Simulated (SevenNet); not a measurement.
## AlB2-type AlB2

Method: the machine-learned potential SevenNet-0 (trained on PBE and PBE+U data).

Cell (relaxed at this level):

```yaml
crystal:
  lattice:
    - [3.01253, 0.00000, 0.00000]
    - [-1.50626, 2.60893, 0.00000]
    - [0.00000, 0.00000, 3.26427]
  atoms:
    - { symbol: Al, position: [0.00000, 0.00000, 0.00000] }
    - { symbol: B, position: [0.66667, 0.33333, 0.50000] }
    - { symbol: B, position: [0.33333, 0.66667, 0.50000] }
```

| Property | Result |
|---|---|
| lattice parameter a | 3.013 Å |
| lattice parameter c | 3.264 Å |

Measured, for comparison: lattice constant a 3.006 Å, lattice parameter c 3.255 Å (300 K, no zero-point or thermal correction, Al-deficient sample, Al0.89B2; as tabulated in Loa et al. (2002), arXiv:cond-mat/0206051). Computed (rounded) less measured: lattice constant a +0.2 %, lattice parameter c +0.3 %.

A machine-learned potential is trained on density-functional data: it inherits that level's misses and adds fitting errors of its own.

Note: the model gives imaginary modes for this phase (in the spectrum interpolated from a supercell); the model's elastic tensor is not positive definite here.
